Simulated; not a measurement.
Structure of amorphous Si30N36C3 (periodic cell): The frame is taken from the quench, at a set temperature of 300 K (mean kinetic temperature of the stretch 326 K), run with the CHGNet potential and a short-range wall. N atoms were pushed apart under 1.9 Å during the dynamics, to hinder bonds among them. The volume is set by the preparation, not predicted. It is a model cell: composition and starting density were chosen by hand, and all elements were melted together. Levels lie close to the Fermi energy in this frame, and no moments were tried. The stretch lasted under a few ps.

```yaml
crystal:
  lattice:
    - [9.16785, 0.00000, 0.00000]
    - [0.00000, 9.16785, 0.00000]
    - [0.00000, 0.00000, 9.16785]
  atoms:
    - { symbol: Si, position: [0.75402, 0.65780, 0.93087] }
    - { symbol: Si, position: [0.98251, 0.51809, 0.38497] }
    - { symbol: Si, position: [0.24371, 0.53987, 0.60489] }
    - { symbol: Si, position: [0.58884, 0.52037, 0.20064] }
    - { symbol: Si, position: [0.28876, 0.23037, 0.60150] }
    - { symbol: Si, position: [0.52487, 0.45731, 0.72765] }
    - { symbol: Si, position: [0.79894, 0.99520, 0.04283] }
    - { symbol: Si, position: [0.25575, 0.81599, 0.43430] }
    - { symbol: Si, position: [0.11183, 0.95328, 0.57134] }
    - { symbol: Si, position: [0.66833, 0.12521, 0.28224] }
    - { symbol: Si, position: [0.95327, 0.70365, 0.08895] }
    - { symbol: Si, position: [0.86967, 0.72302, 0.64004] }
    - { symbol: Si, position: [0.50011, 0.61332, 0.43875] }
    - { symbol: Si, position: [0.81853, 0.01869, 0.53492] }
    - { symbol: Si, position: [0.52090, 0.97690, 0.54874] }
    - { symbol: Si, position: [0.82316, 0.41199, 0.68280] }
    - { symbol: Si, position: [0.04783, 0.46298, 0.88260] }
    - { symbol: Si, position: [0.77650, 0.78816, 0.31864] }
    - { symbol: Si, position: [0.64605, 0.14800, 0.76621] }
    - { symbol: Si, position: [0.13632, 0.74687, 0.82089] }
    - { symbol: Si, position: [0.07265, 0.18158, 0.35930] }
    - { symbol: Si, position: [0.12457, 0.02107, 0.04087] }
    - { symbol: Si, position: [0.48884, 0.05049, 0.04035] }
    - { symbol: Si, position: [0.60549, 0.76160, 0.64124] }
    - { symbol: Si, position: [0.32564, 0.07948, 0.31106] }
    - { symbol: Si, position: [0.26850, 0.54932, 0.28728] }
    - { symbol: Si, position: [0.27792, 0.72281, 0.08567] }
    - { symbol: Si, position: [0.31960, 0.01580, 0.80189] }
    - { symbol: Si, position: [0.77076, 0.35394, 0.25877] }
    - { symbol: Si, position: [0.96922, 0.14289, 0.79328] }
    - { symbol: N, position: [0.45934, 0.09083, 0.70117] }
    - { symbol: N, position: [0.66004, 0.33059, 0.72734] }
    - { symbol: N, position: [0.15255, 0.06084, 0.21840] }
    - { symbol: N, position: [0.28110, 0.73222, 0.26797] }
    - { symbol: N, position: [0.17284, 0.40832, 0.01407] }
    - { symbol: N, position: [0.02291, 0.82309, 0.69341] }
    - { symbol: N, position: [0.79368, 0.82739, 0.51073] }
    - { symbol: N, position: [0.35864, 0.39359, 0.66550] }
    - { symbol: N, position: [0.49493, 0.51555, 0.90716] }
    - { symbol: N, position: [0.95751, 0.06939, 0.97445] }
    - { symbol: N, position: [0.90765, 0.55353, 0.97478] }
    - { symbol: N, position: [0.14798, 0.56420, 0.76823] }
    - { symbol: N, position: [0.49075, 0.10588, 0.22083] }
    - { symbol: N, position: [0.59517, 0.57389, 0.59759] }
    - { symbol: N, position: [0.79019, 0.97818, 0.23205] }
    - { symbol: N, position: [0.73833, 0.74490, 0.76778] }
    - { symbol: N, position: [0.10623, 0.80695, 0.00873] }
    - { symbol: N, position: [0.62418, 0.68025, 0.30014] }
    - { symbol: N, position: [0.43883, 0.47377, 0.31261] }
    - { symbol: N, position: [0.39240, 0.94829, 0.41891] }
    - { symbol: N, position: [0.34852, 0.68314, 0.54015] }
    - { symbol: N, position: [0.65786, 0.12169, 0.95989] }
    - { symbol: N, position: [0.89301, 0.54127, 0.56101] }
    - { symbol: N, position: [0.98683, 0.05924, 0.47301] }
    - { symbol: N, position: [0.31682, 0.83515, 0.81050] }
    - { symbol: N, position: [0.80696, 0.80276, 0.03572] }
    - { symbol: N, position: [0.24561, 0.21501, 0.42597] }
    - { symbol: N, position: [0.93351, 0.68128, 0.28425] }
    - { symbol: N, position: [0.95213, 0.33316, 0.32519] }
    - { symbol: N, position: [0.95180, 0.33785, 0.79215] }
    - { symbol: N, position: [0.29897, 0.08744, 0.96678] }
    - { symbol: N, position: [0.49857, 0.87197, 0.00299] }
    - { symbol: N, position: [0.16303, 0.51308, 0.43829] }
    - { symbol: N, position: [0.16084, 0.09574, 0.69882] }
    - { symbol: N, position: [0.65692, 0.09029, 0.48036] }
    - { symbol: N, position: [0.81615, 0.06927, 0.72107] }
    - { symbol: C, position: [0.39090, 0.80370, 0.94021] }
    - { symbol: C, position: [0.59791, 0.54910, 0.99410] }
    - { symbol: C, position: [0.20886, 0.52098, 0.09704] }
```

Method: PBE, scalar-relativistic without spin-orbit coupling (plane waves to 420 eV, PAW). Sampling: the zone centre alone; Fermi-Dirac width 0.02 eV; no spin polarisation. One k-point is coarse where levels lie close to the Fermi energy, as here: forces can move by some tenths of an eV/Å on a denser mesh.

Q: What static pressure (without the ions' kinetic part) does the frame have on this sampling and cutoff?

A: 6.91 GPa

Q: List the forces that the calculation returns.

A: 
| atom | Fx | Fy | Fz |
|---|---|---|---|
| Si1 | -0.67 | -0.57 | -0.20 |
| Si2 | -0.70 | -0.40 | 1.30 |
| Si3 | 0.08 | -0.43 | 0.92 |
| Si4 | 0.64 | 0.12 | -0.95 |
| Si5 | 1.09 | -0.10 | 2.59 |
| Si6 | -0.75 | 0.45 | 1.35 |
| Si7 | -0.90 | -0.35 | -0.93 |
| Si8 | 1.52 | -0.41 | -0.21 |
| Si9 | -1.31 | -0.65 | 0.80 |
| Si10 | 0.48 | 0.09 | 1.90 |
| Si11 | 2.39 | -1.29 | 1.35 |
| Si12 | 2.65 | -2.32 | -0.07 |
| Si13 | 0.77 | -0.78 | -0.98 |
| Si14 | -0.32 | 0.51 | 1.57 |
| Si15 | -0.26 | 0.18 | 0.30 |
| Si16 | -0.23 | 1.42 | -0.26 |
| Si17 | 0.82 | -0.86 | 3.19 |
| Si18 | 0.18 | 0.55 | -0.83 |
| Si19 | 0.86 | -0.68 | 1.93 |
| Si20 | 1.05 | 0.54 | -0.53 |
| Si21 | -1.77 | 0.30 | -1.97 |
| Si22 | 1.53 | 0.09 | -0.09 |
| Si23 | -0.08 | 1.73 | -0.36 |
| Si24 | -0.48 | 0.19 | -0.15 |
| Si25 | 0.31 | 1.44 | -1.32 |
| Si26 | -0.26 | -3.15 | -1.75 |
| Si27 | -1.71 | -2.42 | -1.75 |
| Si28 | -1.49 | 2.46 | -1.56 |
| Si29 | -0.78 | -1.55 | 0.14 |
| Si30 | 0.09 | 0.94 | 1.71 |
| N31 | 0.50 | 0.68 | -1.56 |
| N32 | 0.40 | -0.55 | -0.86 |
| N33 | 1.19 | 0.73 | 1.99 |
| N34 | -0.19 | 1.96 | -0.02 |
| N35 | -1.02 | -0.09 | -0.08 |
| N36 | 0.46 | 0.65 | -0.52 |
| N37 | -1.03 | 1.04 | -1.73 |
| N38 | -1.65 | -0.70 | -1.81 |
| N39 | -1.49 | -1.38 | -2.87 |
| N40 | 1.61 | 0.95 | -0.76 |
| N41 | 1.45 | 1.83 | 0.29 |
| N42 | 0.73 | 3.08 | -1.08 |
| N43 | -1.05 | 0.67 | -1.65 |
| N44 | -0.94 | 0.67 | -0.59 |
| N45 | -1.55 | 0.34 | 1.16 |
| N46 | -0.12 | -0.33 | 0.68 |
| N47 | 0.86 | 0.66 | 0.35 |
| N48 | -0.65 | 0.64 | 1.49 |
| N49 | 1.21 | 0.81 | 1.09 |
| N50 | -0.37 | -0.59 | 1.29 |
| N51 | 0.20 | 0.71 | 0.21 |
| N52 | -0.99 | -1.92 | 0.98 |
| N53 | -0.08 | 0.73 | -0.22 |
| N54 | 0.01 | 0.13 | 0.11 |
| N55 | -0.82 | -2.31 | -0.17 |
| N56 | -0.39 | 0.61 | 0.03 |
| N57 | 0.15 | -0.48 | -0.89 |
| N58 | 0.30 | -0.61 | -1.22 |
| N59 | 1.11 | 0.64 | -0.08 |
| N60 | 0.27 | -3.50 | -1.43 |
| N61 | 0.07 | -0.10 | 1.56 |
| N62 | 0.39 | 0.02 | -0.97 |
| N63 | -1.35 | -0.28 | 0.22 |
| N64 | 0.96 | 0.92 | 0.89 |
| N65 | -0.56 | -0.14 | -1.67 |
| N66 | -0.25 | -0.16 | -2.11 |
| C67 | -0.60 | -1.64 | 1.72 |
| C68 | 0.67 | 0.95 | 2.34 |
| C69 | -0.21 | 0.30 | 0.72 |
(forces in eV/Å)
